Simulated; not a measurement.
## Metal–F bond length (Å)

A. MgF2 (rutile, P4₂/mnm)
B. CaF2 (fluorite, Fm-3m)

Computed with an electronic-structure code (plane waves, PAW), its PAW set soft_1. Each column's cells are at rest at that level. No structure search was made; lower ones may exist. Atoms count as bonded under 1.18 times the sum of their covalent radii (1.35 for H and a metal); two metal atoms count in their first shell alone, and not where both have two or more other neighbours (but for close pairs of Ga, In, Hg or Tl). Mean, with the range where bonds differ.

| cell | PBE | r2SCAN (own geometry) |
|---|---|---|
| A | 2.022 (2.017 to 2.024) | … |
| B | 2.387 | 2.356 |

**Question.** Fill in the missing entries.

**Answer.** 
- A, r2SCAN (own geometry): 1.992 (1.982 to 1.997)

The program is a code for electronic structure.
